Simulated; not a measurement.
# Hypothetical rutile SnS2, point defects

Consider a 12-atom supercell of SnS$_{2}$ in the rutile structure (space group P4_2/mnm, No. 136; a hypothetical phase, not in the database extracts checked) at its relaxed geometry.

```xyz
12
Lattice="6.0706 0.0000 -3.7876 0.0000 6.0706 -3.7876 0.0000 6.0706 3.7876" Properties=species:S:1:pos:R:3 pbc="T T T"
Sn     0.0000     0.0000     0.0000
Sn     0.0000     6.0706     0.0000
Sn     3.0353     9.1059    -1.8938
Sn     3.0353     3.0353    -1.8938
S      1.8620     1.8620     0.0000
S      1.8620     7.9326     0.0000
S      4.8973     7.2439    -1.8938
S      4.8973     7.2439    -5.6815
S      1.1733     4.8973     1.8938
S      1.1733     4.8973    -1.8938
S      4.2086     4.2086     0.0000
S      4.2086     4.2086    -3.7876
```

One neutral defect a cell, atoms relaxed at fixed cell.

Calculations: DFT with PBEsol, PAW potentials and a 420 eV plane-wave cutoff, scalar-relativistic without spin-orbit coupling.

```json
[
 {"variant": "perfect supercell", "largest displacement of a host atom from its site in the perfect cell": "–", "pressure": "-0.1 GPa"},
 {"variant": "Sn vacancy", "largest displacement of a host atom from its site in the perfect cell": "0.19 Å", "pressure": "-4.9 GPa"},
 {"variant": "Se on a S site", "largest displacement of a host atom from its site in the perfect cell": "0.70 Å", "pressure": "-0.75 GPa"},
 {"variant": "Sn interstitial (started 2.29 Å from the nearest host atom)", "largest displacement of a host atom from its site in the perfect cell": "0.64 Å", "pressure": "2.9 GPa"},
 {"variant": "Cu on a Sn site", "largest displacement of a host atom from its site in the perfect cell": "0.49 Å", "pressure": "-4.1 GPa"},
 {"variant": "Sn interstitial (started 2.20 Å from the nearest host atom), symmetric start", "largest displacement of a host atom from its site in the perfect cell": "0.53 Å", "pressure": "7.2 GPa"}
]
```

The cell is small, so the values are those of an ordered compound at a high defect concentration; dilute-limit values will differ. A case with no gap was solved on a k-mesh chosen for an insulator, which is coarse for it. Defects with a symmetric start kept the site's symmetry and may sit on a saddle; the others started slightly shaken. The perfect cell was held in the rutile symmetry. The large shifts around Se, which has the same valence as S, suggest that this host itself distorts once the symmetry is broken, so the displacements and pressures of the shaken cells may include that distortion and don't measure the defect's strain alone. The final runs are not spin-polarised.
